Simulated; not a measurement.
System: LiNbO3 (R-3c, No. 167, 10 atoms in the cell; start COD 2101178; high-temperature phase). Method: PBEsol (PAW).

Run with plane-wave cutoff 520 eV, 8×8×8 k mesh, Fermi–Dirac smearing 0.01 eV, no spin polarisation, scalar-relativistic PAW data made under PBE.

Cell (relaxed at this level):

```xyz
10
Lattice="2.5913 1.4961 4.5492 -2.5913 1.4961 4.5492 0.0000 -2.9922 4.5492" Properties=species:S:1:pos:R:3 pbc="T T T"
Li     0.0000     0.0000     3.4119
Li     0.0000     0.0000    10.2358
Nb     0.0000     0.0000     0.0000
Nb     0.0000     0.0000     6.8239
O     -0.6240    -1.4961     5.6865
O      1.6077     0.2077     5.6865
O     -0.9837     1.2885     5.6865
O      0.6240     1.4961     7.9612
O     -1.6077    -0.2077     7.9612
O      0.9837    -1.2885     7.9612
```

Task: What does this level give for the band gap?

Result: 
- band gap = 2.56 eV (on the SCF k mesh)

Note: the relaxation could not lower the start's symmetry, so the cell can be a saddle point above a distorted one.

Spin–orbit coupling is not included.

Static lattice: no zero-point or thermal effects.

The result took very roughly 100 core-seconds.
